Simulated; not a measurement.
Consider C vacancy in 2H silicon carbide, charge state -2. The step: one C atom jumps into the vacancy from a nearby C site (strongly reconstructed ends); the atom moves 3.33 Å along (0.35, -0.37, 0.54) of the unit cell; the moving atom starts with neighbours Si at 1.87, 3 Si at 1.90 Å and ends with 2 Si at 1.86, 2 Si at 1.91 Å. A PBE band (plane-wave PAW, the Γ point alone, 72 host sites, 102 SCF runs with any check of the saddle's order, static, no finite-size correction) gives a forward barrier of 3.38 eV. The saddle point's order was not checked. The host's phase is taken as given; its stability against other phases was not computed. The charge state is imposed; whether it is stable for some Fermi level was not computed. Forms of the defect that were not tried may lie lower.

Single points at the band's start and saddle point, with the geometries held fixed, test how far it depends on the k-points and the functional. Rough cost of one point, in units of the band's mean SCF on the same machine:

```
Level                                                     Cost of one point
--------------------------------------------------------  -----------------
PBE, a 2×2×2 k-point mesh shifted by half a step along c            about 6
r2SCAN at 500 eV, the Γ point alone                                 about 4
```

Problem. Which of these move the barrier by more than 0.1 eV, and how far does each move it?

Solution. PBE, a 2×2×2 k-point mesh shifted by half a step along c: +0.58 eV; r2SCAN at 500 eV, the Γ point alone: +0.42 eV. Each functional is compared with PBE at the same k-points. The first shift shows that the Γ point alone is too coarse for this barrier in this cell, so the r2SCAN shift, taken at Γ only, may differ on a denser mesh.

The program is a code for electronic structure.
